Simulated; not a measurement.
hcp Zr (0 0 1) on litharge SnO (0 0 1) (film strained to the substrate, started from cuts of the bulks and a machine-learned relaxation; slabs O12Sn18 and Zr20, which can lie off the formulas)

A periodic stack without vacuum, hcp Zr (0 0 1) on litharge SnO (0 0 1) (film strained to the substrate, started from cuts of the bulks and a machine-learned relaxation; slabs O12Sn18 and Zr20, which can lie off the formulas): substrate slab O12Sn18, film Zr20, surface cells [[-1, 2], [-1, -1]] and [[-2, 1], [-1, -2]], film strained by -2.3 and +1.5 %, outermost planes Sn/Sn and Zr/Zr as cut, which need not be the usual terminations and can put a slab off its formula.

The start was prepared with a machine-learned potential, and the result is one local minimum, with the in-plane cell held and forces under 0.04 eV/Å; the film can end far from its bulk form.

Computed with PBE (plane waves to 420 eV, PAW). Spin–orbit coupling is left out; the runs are not spin-polarised. Its k-point mesh 3×5×1, Fermi–Dirac width 0.05 eV.

* **interface area**: 44.9 Å²
* **period**: 25.08 Å
* **heights between the nearest atoms of the two slabs at the two interfaces**: 1.96 and 1.96 Å
* **Sn–Zr contacts across the interfaces within 1.22 times the sum of covalent radii**: 20, mean 3.14 Å

```yaml
crystal:
  lattice:
    - [8.64912, 0.00028, -0.02433]
    - [-1.72969, 5.18829, 0.11434]
    - [-3.09719, 2.40225, 25.14275]
  atoms:
    - { symbol: O, position: [0.39005, 0.14331, 0.19864] }
    - { symbol: O, position: [0.72163, 0.81982, 0.19876] }
    - { symbol: O, position: [0.05754, 0.47386, 0.19784] }
    - { symbol: O, position: [0.38868, 0.64376, 0.19687] }
    - { symbol: O, position: [0.72433, 0.32015, 0.19931] }
    - { symbol: O, position: [0.05642, 0.97316, 0.19921] }
    - { symbol: Sn, position: [0.20960, 0.33354, 0.15216] }
    - { symbol: Sn, position: [0.54773, 0.00927, 0.15138] }
    - { symbol: Sn, position: [0.87594, 0.67169, 0.15040] }
    - { symbol: Sn, position: [0.53955, 0.68766, 0.04797] }
    - { symbol: Sn, position: [0.83465, 0.27774, 0.05099] }
    - { symbol: Sn, position: [0.18248, 0.72717, 0.04080] }
    - { symbol: O, position: [0.44206, 0.03071, 0.40090] }
    - { symbol: O, position: [0.77419, 0.70297, 0.39922] }
    - { symbol: O, position: [0.10644, 0.35866, 0.39885] }
    - { symbol: O, position: [0.44109, 0.53060, 0.39957] }
    - { symbol: O, position: [0.77284, 0.20307, 0.39966] }
    - { symbol: O, position: [0.10891, 0.85881, 0.39981] }
    - { symbol: Sn, position: [0.26258, 0.21999, 0.35388] }
    - { symbol: Sn, position: [0.59571, 0.89287, 0.35397] }
    - { symbol: Sn, position: [0.92969, 0.55770, 0.35356] }
    - { symbol: Sn, position: [0.56772, 0.45634, 0.24421] }
    - { symbol: Sn, position: [0.90174, 0.12073, 0.24458] }
    - { symbol: Sn, position: [0.23482, 0.78193, 0.24401] }
    - { symbol: Sn, position: [0.28577, 0.99729, 0.55026] }
    - { symbol: Sn, position: [0.64395, 0.96193, 0.55733] }
    - { symbol: Sn, position: [0.99601, 0.40407, 0.54719] }
    - { symbol: Sn, position: [0.62090, 0.34151, 0.44540] }
    - { symbol: Sn, position: [0.95478, 0.00659, 0.44773] }
    - { symbol: Sn, position: [0.28328, 0.66743, 0.44706] }
    - { symbol: Zr, position: [0.67395, 0.47793, 0.63547] }
    - { symbol: Zr, position: [0.88494, 0.10593, 0.65077] }
    - { symbol: Zr, position: [0.27173, 0.30649, 0.64218] }
    - { symbol: Zr, position: [0.47168, 0.90117, 0.65602] }
    - { symbol: Zr, position: [0.07800, 0.70864, 0.64564] }
    - { symbol: Zr, position: [0.50686, 0.47426, 0.74270] }
    - { symbol: Zr, position: [0.71728, 0.11477, 0.74758] }
    - { symbol: Zr, position: [0.11687, 0.31471, 0.74788] }
    - { symbol: Zr, position: [0.28678, 0.90527, 0.75046] }
    - { symbol: Zr, position: [0.88858, 0.68656, 0.74356] }
    - { symbol: Zr, position: [0.70844, 0.37131, 0.85055] }
    - { symbol: Zr, position: [0.93686, 0.00095, 0.85488] }
    - { symbol: Zr, position: [0.31920, 0.21321, 0.85567] }
    - { symbol: Zr, position: [0.53962, 0.78191, 0.84768] }
    - { symbol: Zr, position: [0.10869, 0.57270, 0.85043] }
    - { symbol: Zr, position: [0.55421, 0.37928, 0.95639] }
    - { symbol: Zr, position: [0.74724, 0.97775, 0.95264] }
    - { symbol: Zr, position: [0.15206, 0.20971, 0.96280] }
    - { symbol: Zr, position: [0.35421, 0.78597, 0.94208] }
    - { symbol: Zr, position: [0.94125, 0.58144, 0.94742] }
```
